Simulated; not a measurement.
HfO2: shear stress against shear

HfO2 (fluorite, Fm-3m, 10.693 Å³/atom and stress up to 0.01 GPa in the relaxed cell, cube axes along x, y and z) under an engineering shear γ in the xy plane. PBEsol in a plane-wave DFT program (PAW, default set), 420 eV, 11×11×11 Γ-centred mesh, Fermi-Dirac smearing 0.05 eV; ions are relaxed, or left where forces stay under 0.02 eV/Å, within the symmetry of each cell. Stress is positive for a compressed cell.

Here s stands for strain and y for shear stress.

| strain (%) | shear stress (GPa) |
|---|---|
| 0.00 | 0.00 |
| 0.58 | -0.40 |
| 1.14 | -0.78 |
| 1.72 | -1.20 |
| 4.00 | ? |

The 4 complete rows are fitted with a straight line, y against s. Means: s 0.86000, y -0.595. About the means, the sum of products is -1.1384 and the sum of squares of s is 1.6360; the slope is their ratio. Least squares gives y = 0.003 - 0.6958·s. Residuals (row less fit): -0.003, 0.001, 0.010, -0.006; standard error 0.009 (degrees of freedom: 2). The slope gives the elastic constant C44 = 69.6 ± 0.7 GPa (± standard error of the fit, which holds the terms cut off).

Question: Estimate the missing y (s = 4.00); what did the run itself give?

Answer: y = 0.003 - 0.6958 × 4.00 = -2.780 GPa. The calculation gives -2.83 GPa, 0.050 GPa below the prediction (1.8 % of the range of y in the table). The row lies outside the fitted rows, so this is an extrapolation. From the scatter of the fitted rows alone, a prediction at this place has a standard error of 0.024 GPa, so the miss is 2.1 times that.

A polynomial of degree 3 through the 7 other runs of the series gives -2.81 there. The primitive cell can neither tilt nor turn polar against its symmetry, as such crystals can under strain. HfO2 is here the high-temperature cubic form, which is unstable at 0 K; the monoclinic form is the stable one. Rows are the converged runs of the series near zero and its far end, less any whose ions stayed unrelaxed beside relaxed ones; series whose fitted rows scatter by over a few per cent of the range, as at a crossing or softening among them, aren't shown in this form. Most that stay on the fit to the last digits aren't either.
